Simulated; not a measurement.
Start of a relaxation of WTe2 on WTe2 (WTe2 trigonal-prismatic (1H), a metastable form; facing atoms over hollows or bridges):

```
CELL_PARAMETERS angstrom
      3.51016     0.00000     0.00000
     -1.75508     3.03989     0.00000
      0.00000     0.00000    28.34000
ATOMIC_POSITIONS crystal
  Te 0.66667 0.33333 0.31757
  W  0.33333 0.66667 0.38144
  Te 0.66667 0.33333 0.44531
  Te 0.00000 0.00000 0.55469
  W  0.66667 0.33333 0.61856
  Te 0.00000 0.00000 0.68243
```

Computed with PBE (plane waves to 420 eV, PAW). No spin–orbit coupling. Its k-point mesh 9×9×1, Fermi–Dirac width 0.01 eV. A dipole correction is on.

Without a dispersion term the force test is met over a range of spacings. Held fixed: the whole cell; free forces relaxed under 0.012 eV/Å.

### Question
What does it relax into, and how much energy is released?

### Answer
The energy falls by 0.135 eV, and the end has space group P3m1, which the start had and the run cannot lower; the largest move of an atom within the cell is 0.681 Å (Te1).

```
CELL_PARAMETERS angstrom
      3.51016     0.00000     0.00000
     -1.75508     3.03989     0.00000
      0.00000     0.00000    28.34000
ATOMIC_POSITIONS crystal
  Te 0.66667 0.33333 0.29355
  W  0.33333 0.66667 0.35824
  Te 0.66667 0.33333 0.42293
  Te 0.00000 0.00000 0.57706
  W  0.66667 0.33333 0.64177
  Te 0.00000 0.00000 0.70645
```
